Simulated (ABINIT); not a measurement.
A self-consistent single point of HfBe2 (P6/mmm, 3 atoms in the cell) with ABINIT

Method: LDA (PW92), norm-conserving pseudopotentials (PseudoDojo nc-sr-04 LDA standard) (plane waves; ABINIT).

Input:

```
# HfBe2, PseudoDojo nc-sr-04 LDA standard
pp_dirpath "./"
pseudos "Hf.upf, Be.upf"
acell 7.1422198732 7.1422198732 5.9903562260
rprim
         1.0000000000    0.0000000005    0.0000000000
        -0.5000000004    0.8660254035    0.0000000000
         0.0000000000    0.0000000000    1.0000000000
natom 3
ntypat 2
znucl 72 4
typat 1 2 2
xcart
         0.0000000000    0.0000000000    0.0000000000
        -0.0000000020    4.1235625664    2.9951781130
         3.5711099356    2.0617812849    2.9951781130
ecut 44 Ha
occopt 7
tsmear 0.05 eV
nband 15
kptopt 1
ngkpt 10 10 10
nshiftk 1
shiftk 0 0 0
nstep 80
tolvrs 1.0e-12
prtwf 0
prtden 0
prtvol 1
```

The program printed (abridged):

```
 Symmetries : space group P6/m m m (#191); Bravais hP (primitive hexag.)

 -outvars: echo values of preprocessed input variables --------
            acell      7.1422198732E+00  7.1422198732E+00  5.9903562260E+00 Bohr
             ecut      4.40000000E+01 Hartree
              ixc       -1012
         kptrlatt       10    0    0      0   10    0      0    0   10
          kptrlen      5.99035623E+01
            natom           3
            nband          15
            ngfft          45      45      36
             nkpt          84
            nstep          80
             nsym          24
           ntypat           2
           occopt           7
            rprim      1.0000000000E+00  5.0000000000E-10  0.0000000000E+00
                      -5.0000000040E-01  8.6602540350E-01  0.0000000000E+00
                       0.0000000000E+00  0.0000000000E+00  1.0000000000E+00
          spgroup         191
           tolvrs      1.00000000E-12
           tsmear      1.83746627E-03 Hartree
            typat      1  2  2
             xred      0.0000000000E+00  0.0000000000E+00  0.0000000000E+00
                       3.3333333333E-01  6.6666666667E-01  5.0000000000E-01
                       6.6666666667E-01  3.3333333333E-01  5.0000000000E-01
            znucl       72.00000    4.00000

== DATASET  1 ==================================================================

 Real(R)+Recip(G) space primitive vectors, cartesian coordinates (Bohr,Bohr^-1):
 R(1)=  7.1422199  0.0000000  0.0000000  G(1)=  0.1400125  0.0808362  0.0000000
 R(2)= -3.5711099  6.1853438  0.0000000  G(2)=  0.0000000  0.1616725  0.0000000
 R(3)=  0.0000000  0.0000000  5.9903562  G(3)=  0.0000000  0.0000000  0.1669350
 Unit cell volume ucvol=  2.6463648E+02 bohr^3
 Angles (23,13,12)=  9.00000000E+01  9.00000000E+01  1.20000000E+02 degrees

 getcut: wavevector=  0.0000  0.0000  0.0000  ngfft=  45  45  36
         ecut(hartree)=     44.000   => boxcut(ratio)=   2.01260

12 -1012 3 -1 1618                            pspcod,pspxc,lmax,lloc,mmax
     nproj     2     2     2     2

12 -1012 1 -1 1358                            pspcod,pspxc,lmax,lloc,mmax
     nproj     2     2     0     0

   5.48445550E+02                                ecore*ucvol(ha*bohr**3)

 newkpt: prtvol=0 or 1, do not print more k-points.
_setup2: Arith. and geom. avg. npw (full set) are    3688.829    3688.814

--- !BeginCycle
solver: {iscf: 7, nstep: 80, nline: 4, wfoptalg: 0, }
tolerances: {tolvrs: 1.00E-12, }
...

     iter   Etot(hartree)      deltaE(h)  residm     vres2
 ETOT  1  -84.025831246383    -8.403E+01 1.715E-01 4.452E+02
 ETOT  2  -84.112351036321    -8.652E-02 5.399E-02 8.111E+01
 ETOT  3  -84.121442611157    -9.092E-03 5.011E-03 2.846E-01
 ETOT  4  -84.121479323233    -3.671E-05 4.263E-03 1.250E-03
 ETOT  5  -84.121479460656    -1.374E-07 4.180E-03 1.813E-05
 ETOT  6  -84.121479462965    -2.308E-09 3.898E-03 1.574E-07
 ETOT  7  -84.121479462984    -1.916E-11 1.727E-03 1.613E-09
 ETOT  8  -84.121479462984    -3.695E-13 1.331E-03 7.465E-12
 ETOT  9  -84.121479462983     7.958E-13 6.931E-04 5.614E-14

 At SCF step    9       vres2   =  5.61E-14 < tolvrs=  1.00E-12 =>converged.

 Cartesian components of stress tensor (hartree/bohr^3)
  sigma(1 1)=  2.18684485E-04  sigma(3 2)=  0.00000000E+00
  sigma(2 2)=  2.18684486E-04  sigma(3 1)=  0.00000000E+00
  sigma(3 3)=  2.36289797E-04  sigma(2 1)= -3.06864307E-13

 ----iterations are completed or convergence reached----

 reduced coordinates (array xred) for    3 atoms
       0.000000000000      0.000000000000      0.000000000000
       0.333333333333      0.666666666667      0.500000000000
       0.666666666667      0.333333333333      0.500000000000
 cartesian forces (eV/Angstrom) at end:
    1     -0.00000000000000    -0.00000000000000    -0.00000000000000
    2     -0.00000000000000     0.00000000000000    -0.00000000000000
    3      0.00000000000000     0.00000000000000    -0.00000000000000
 frms,max,avg= 8.0941315E-27 1.8093900E-26   0.000E+00  0.000E+00  0.000E+00 e/A
 length scales=  7.142219873200  7.142219873200  5.990356226000 bohr
              =  3.779499975636  3.779499975636  3.169959986134 angstroms
 Fermi (or HOMO) energy (hartree) =   0.28110   Average Vxc (hartree)=  -0.42600
 Eigenvalues (hartree) for nkpt=  84  k points:
 kpt#   1, nband= 15, wtk=  0.00100, kpt=  0.0000  0.0000  0.0000 (reduced coord)
  -3.27771   -3.27706   -1.96776   -0.81576   -0.81576   -0.80570   -0.01029    0.24346
   0.24346    0.26569    0.42169    0.44722    0.44722    0.49126    0.49126
      occupation numbers for kpt#   1
   2.00000    2.00000    2.00000    2.00000    2.00000    2.00000    2.00000    2.00000
   2.00000    2.00000    0.00000    0.00000    0.00000    0.00000    0.00000
 prteigrs : prtvol=0 or 1, do not print more k-points.

--- !EnergyTerms
comment             : Components of total free energy in Hartree
kinetic             :  3.17418462900375E+01
hartree             :  1.16526449530406E+01
xc                  : -1.87770323093204E+01
Ewald energy        : -5.05899103267696E+01
psp_core            :  2.07244877211397E+00
local_psp           : -4.61068584324458E+01
non_local_psp       : -1.41145300223893E+01
internal            : -8.41213910757331E+01
'-kT*entropy'       : -8.83872501843917E-05
total_energy        : -8.41214794629833E+01
total_energy_eV     : -2.28906186853835E+03
band_energy         : -2.04091692722446E+01
...

-Cartesian components of stress tensor (GPa)         [Pressure= -6.6066E+00 GPa]
- sigma(1 1)=  6.43391860E+00  sigma(3 2)=  0.00000000E+00
- sigma(2 2)=  6.43391862E+00  sigma(3 1)=  0.00000000E+00
- sigma(3 3)=  6.95188466E+00  sigma(2 1)= -9.02825810E-09

 Calculation completed.
```

The run converged in 9 iterations.

The starting cell comes from a database of computed structures (which also holds hypothetical and non-ambient phases and stackings), without a prior relaxation at this level. With a pressure of about -7 GPa the cell is away from its equilibrium volume at this level.

Cost on one core of a shared machine: roughly 3 min.
